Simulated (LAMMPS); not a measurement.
One boundary with several potentials: a symmetric tilt boundary about [001] in Ni (fcc), boundary plane (810) of one grain on (8-10) of the other, Σ65.

The levels:
- EAM-type CuNi.eam.alloy: classical force field (static), pair style eam/alloy, file CuNi.eam.alloy (LAMMPS); Onat and Durukanoglu, J Phys Cond Matt, 26, 035404 (2014)
- EAM-type NiAlH_jea.eam.alloy: classical force field (static), pair style eam/alloy, file NiAlH_jea.eam.alloy (LAMMPS); Moody and Baskes, Modell Sim Mater Sci Eng, 3, 289-307 (1995)
- EAM-type smf7: classical force field (static), pair style eam, the elements' _smf7.eam files (smf7) (LAMMPS); Foiles, Phys Rev B 32, 7685 (1985)
- EAM-type universal-3 set of Foiles, Baskes and Daw: classical force field (static), pair style eam, the elements' _u3.eam files (universal-3 set of Foiles, Baskes and Daw) (LAMMPS); Foiles et al, Phys Rev B, 33, 7983 (1986)

```json
[
 {"potential": "EAM-type CuNi.eam.alloy", "energy": "1.07 J/m²", "excess volume": "0.18 Å", "lattice constant": "3.520 Å"},
 {"potential": "EAM-type NiAlH_jea.eam.alloy", "energy": "1.02 J/m²", "excess volume": "0.26 Å", "lattice constant": "3.520 Å"},
 {"potential": "EAM-type smf7", "energy": "1.17 J/m²", "excess volume": "0.18 Å", "lattice constant": "3.520 Å"},
 {"potential": "EAM-type universal-3 set of Foiles, Baskes and Daw", "energy": "1.12 J/m²", "excess volume": "0.20 Å", "lattice constant": "3.520 Å"}
]
```

Caution (row EAM-type NiAlH_jea.eam.alloy): the lowest energy was reached by under three starts, so a lower structure may have been missed.
